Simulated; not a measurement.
**CsOH: strain tensor (xx, yy, zz, yz, xz, xy) = (+0.67, +0.66, +0.92, −1.23, +0.53, +0.15) %**

Consider CsOH (space group Cmc2_1, No. 36; a = 4.333 Å, b = 11.422 Å, c = 4.497 Å; a cell from a computed database, its experimental status unchecked). Axes: x, y, z lie along a, b, c of the conventional cell.

It is then changed as follows: the symmetric strain tensor [0.0067 0.0015 0.0053; 0.0015 0.0066 -0.0123; 0.0053 -0.0123 0.0092], atoms relaxed at fixed cell.

The values are results of r2SCAN (PAW, without spin-orbit coupling), not measurements. Γ-centred 8×8×7 mesh, Fermi–Dirac width 0.05 eV.

| quantity | base | changed | shift |
|---|---|---|---|
| space group | Cmc2_1 (No. 36) | P1 (No. 1) | – |
| shortest interatomic distance | 0.971 Å | 0.970 Å | -0.001 Å |
| energy relative to the base (free energy F) | 0 meV/atom | +1.2 meV/atom | +1.2 meV/atom |
| pressure (mean of the normal stresses, compression positive) | 0.00 GPa | -0.44 GPa | -0.44 GPa |
| band gap | 4.53 eV | 4.45 eV | -0.08 eV |
| gap character | – | direct at Γ | – |
| electron mass | 0.51 mₑ along a, 1.2 mₑ along b, 0.56 mₑ along c (at Y) | 0.35 mₑ along x, 0.38 mₑ across (at Γ) | – |
| valence-band top at Γ (three highest levels, from the VBM) | 0.00, -0.10, -0.30 eV | 0.00, -0.09, -0.28 eV | – |
| largest internal atomic displacement | – | 0.026 Å | – |
| stress (xx, yy, zz, yz, xz, xy; compression positive) | – | (-0.45, -0.41, -0.47, 0.32, -0.15, -0.02) GPa | – |

Final structure:

```
CsOH
1.0
    2.17270    -5.74544     0.08144
    2.18927     5.75172    -0.05848
    0.02383    -0.05509     4.53821
Cs H O
2 2 2
Direct
  0.86090   0.13810   0.73267
  0.13678   0.86173   0.22940
  0.53652   0.46333   0.61372
  0.46411   0.53620   0.11298
  0.59537   0.40355   0.76198
  0.40633   0.59708   0.26868
```

Effective masses come from finite differences of ±0.01 Å⁻¹. No phonon test of stability was made. k-point labels follow each cell's own Brillouin zone.
